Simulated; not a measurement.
MoP (P-6m2, No. 187, 2 atoms in the cell; start COD 1539074) was calculated with r²SCAN (PAW).

Run with plane-wave cutoff 560 eV, 18×18×18 k mesh, Fermi–Dirac smearing 0.05 eV, no spin polarisation, scalar-relativistic PAW data made under PBE.

Cell (relaxed at this level):

MoP is modelled in the hexagonal space group P-6m2 (No. 187), Pearson symbol hP2. Conventional cell: a = b = 3.2350 Å, c = 3.1818 Å, α = β = 90.00°, γ = 120.00°. Mo on 1a is surrounded by 6 P at 2.453 Å and 8 Mo at 3.182–3.235 Å. P on 1d has 6 Mo at 2.453 Å (trigonal prismatic). (Neighbours: up to the widest gap in distance over summed covalent radii, below 1.35, at either atom; cation-cation and far metal-metal contacts left out.)

Problem. Predict the bulk modulus B0.

Solution. 
- bulk modulus B0: 226 GPa

The run finds no gap.

Note: the bulk modulus is −V dP/dV from two relaxed cells at ±2 % in volume; the relaxation could not lower the start's symmetry, so the cell can be a saddle point above a distorted one.

Computing time: very roughly 6 core-minutes.

The program is a first-principles code.
